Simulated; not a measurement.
Starting structure for O2 on the 1x1 (100) surface of beta Ga2O3 (cut with top plane Ga + 2 O), one in a 2x1 cell, started at the site 'top O #2'.

Host crystal: beta Ga2O3, with a band gap (PBE, scalar-relativistic without spin-orbit coupling).

```yaml
crystal:
  lattice:
    - [6.16684, 0.00000, 0.00000]
    - [0.00000, 5.87726, 0.00000]
    - [0.00000, 0.00000, 29.50000]
  atoms:
    - { symbol: O, position: [0.25000, 0.71473, 0.32740] }
    - { symbol: O, position: [0.75000, 0.71473, 0.32740] }
    - { symbol: O, position: [0.25000, 0.28361, 0.32800] }
    - { symbol: O, position: [0.75000, 0.28361, 0.32800] }
    - { symbol: Ga, position: [0.00000, 0.49961, 0.33711] }
    - { symbol: Ga, position: [0.50000, 0.49961, 0.33711] }
    - { symbol: Ga, position: [0.25000, 0.99844, 0.35756] }
    - { symbol: Ga, position: [0.75000, 0.99844, 0.35756] }
    - { symbol: O, position: [0.00000, 0.99641, 0.39383] }
    - { symbol: O, position: [0.50000, 0.99641, 0.39383] }
    - { symbol: O, position: [0.00000, 0.50340, 0.40229] }
    - { symbol: O, position: [0.50000, 0.50340, 0.40229] }
    - { symbol: Ga, position: [0.25000, 0.49755, 0.43713] }
    - { symbol: Ga, position: [0.75000, 0.49755, 0.43713] }
    - { symbol: Ga, position: [0.00000, 0.01015, 0.46104] }
    - { symbol: Ga, position: [0.50000, 0.01015, 0.46104] }
    - { symbol: O, position: [0.25000, 0.21809, 0.46594] }
    - { symbol: O, position: [0.75000, 0.21809, 0.46594] }
    - { symbol: O, position: [0.25000, 0.77578, 0.46860] }
    - { symbol: O, position: [0.75000, 0.77578, 0.46860] }
    - { symbol: O, position: [0.00000, 0.97675, 0.53140] }
    - { symbol: O, position: [0.50000, 0.97675, 0.53140] }
    - { symbol: O, position: [0.00000, 0.53445, 0.53406] }
    - { symbol: O, position: [0.50000, 0.53445, 0.53406] }
    - { symbol: Ga, position: [0.25000, 0.74239, 0.53896] }
    - { symbol: Ga, position: [0.75000, 0.74239, 0.53896] }
    - { symbol: Ga, position: [0.00000, 0.25499, 0.56287] }
    - { symbol: Ga, position: [0.50000, 0.25499, 0.56287] }
    - { symbol: O, position: [0.25000, 0.24913, 0.59771] }
    - { symbol: O, position: [0.75000, 0.24913, 0.59771] }
    - { symbol: O, position: [0.25000, 0.75613, 0.60617] }
    - { symbol: O, position: [0.75000, 0.75613, 0.60617] }
    - { symbol: Ga, position: [0.00000, 0.75409, 0.64244] }
    - { symbol: Ga, position: [0.50000, 0.75409, 0.64244] }
    - { symbol: Ga, position: [0.25000, 0.25292, 0.66289] }
    - { symbol: Ga, position: [0.75000, 0.25292, 0.66289] }
    - { symbol: O, position: [0.00000, 0.46892, 0.67200] }
    - { symbol: O, position: [0.50000, 0.46892, 0.67200] }
    - { symbol: O, position: [0.00000, 0.03780, 0.67260] }
    - { symbol: O, position: [0.50000, 0.03780, 0.67260] }
    - { symbol: O, position: [0.00000, 0.46892, 0.72751] }
    - { symbol: O, position: [0.12162, 0.46892, 0.76141] }
```

Computed with PBE with D3(BJ) dispersion (plane waves to 420 eV, PAW).

Model: 42-atom slab, 10.2 Å thick at the start under the adsorbate (thin: gaps and levels are the slab's own), 3x4x1 mesh, Fermi-Dirac 0.01 eV, dipole correction, 20 atoms held, the rest relaxed; no symmetry held; spin-polarised from one start with parallel moments (other orders not tried), no spin-orbit, no U. Held atoms (counted from 1): 1, 2, 3, 4, 5, 6, 7, 8, 9, 10, 11, 12, 13, 14, 15, 16, 17, 18, 19, 20.

Problem. Which atoms move most when this structure relaxes, how far, and what energy is gained?

Solution. the energy falls by 3.03 eV. The run ends with a moment of 2.0 μB a cell. At the end no host atom lies within bonding distance. In D3-corrected PBE it is, or lies within 0.03 eV of, the lowest of the starts that converged. Moves over a fifth of the largest (Å, atoms counted from 1):

```csv
atom,Δx,Δy,Δz
O41,-0.58,-1.01,1.32
O42,-0.12,-1.02,0.32
```

Path of the relaxation:

```
step  E − E_final (eV)  largest force component (eV/Å)
----  ----------------  ------------------------------
1                3.033                           8.374
3                0.523                           2.328
5                0.141                           0.956
7                0.037                           0.184
11               0.013                           0.071
13               0.011                           0.008
15               0.006                           0.019
17               0.000                           0.026
```
